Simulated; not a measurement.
We consider L1₀ (CuAu-type) FePd, described by PBEsol (PAW).

Numerical settings: plane-wave cutoff 520 eV, 20×20×16 k mesh (along the axes of the cell as run), Fermi–Dirac smearing 0.05 eV, spin-polarised with parallel moments, scalar-relativistic PAW data made under PBE.

Shape and atoms are relaxed at each volume.

Pressure at four volumes; x = ln(V/13.192 Å³). One pressure is withheld.

```json
[
 {"V (Å³/atom)": "12.665", "x": "-0.0408", "P (GPa)": "8.91"},
 {"V (Å³/atom)": "13.192", "x": "0.0000", "P (GPa)": "-0.01"},
 {"V (Å³/atom)": "13.456", "x": "0.0198", "P (GPa)": "-3.70"},
 {"V (Å³/atom)": "13.720", "x": "0.0392", "P (GPa)": "?"}
]
```

Q: Pass a parabola P(x) through the three rows shown, estimate the bulk modulus and its pressure derivative near zero pressure, and predict the withheld pressure.

A: Slopes between the rows: (-0.01 − (8.91))/(0.0000 − (-0.0408)) = -218.63 and (-3.70 − (-0.01))/(0.0198 − (0.0000)) = -186.36 GPa. Their difference over the span 0.0606 is c = 32.27/0.0606 = 532.5 GPa, so P(x) = 8.91 + (-218.63)(x − (-0.0408)) + 532.5 (x − (-0.0408))(x − (0.0000)). At the middle row B = −dP/dx = −[-218.63 + 532.5 × 0.0408] = 196.9 GPa, and B′ = dB/dP = 2c/B = 5.4. At x = 0.0392 the parabola gives -6.91 GPa; the run gives -6.96 GPa. The Birch–Murnaghan fit to the energies at all volumes has B0 = 196 GPa and B′ = 5.2.

The program is a code for electronic structure.
